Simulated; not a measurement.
The reference is AlP in the zinc blende structure (space group F-43m, No. 216; a = 5.5073 Å). Axes: x, y, z lie along the cube axes.

Modification: uniaxial stress, 1 GPa tension along z; all other stress components relax to zero.

Calculations: PBE, PAW, 420 eV (no SOC), earlier PAW set.

Give the band edges at the high-symmetry points of the new zone, measured from its valence-band maximum.


```json
[
 {"point": "Γ", "valence edge (eV)": "0.00", "conduction edge (eV)": "3.03"},
 {"point": "X", "valence edge (eV)": "-2.09", "conduction edge (eV)": "1.59"},
 {"point": "P", "valence edge (eV)": "-2.73", "conduction edge (eV)": "4.20"},
 {"point": "N", "valence edge (eV)": "-0.71", "conduction edge (eV)": "2.68"},
 {"point": "M", "valence edge (eV)": "-1.99", "conduction edge (eV)": "1.67"},
 {"point": "S", "valence edge (eV)": "-1.61", "conduction edge (eV)": "2.54"},
 {"point": "S₀", "valence edge (eV)": "-1.61", "conduction edge (eV)": "2.54"},
 {"point": "R", "valence edge (eV)": "-2.74", "conduction edge (eV)": "4.31"},
 {"point": "G", "valence edge (eV)": "-2.74", "conduction edge (eV)": "4.31"}
]
```

The gap is 1.59 eV, indirect, Γ → X.

Load acts through the strain it causes; cell and atoms are relaxed under it. Stability under load was not tested beyond the relaxation. k-point labels follow each cell's own Brillouin zone.
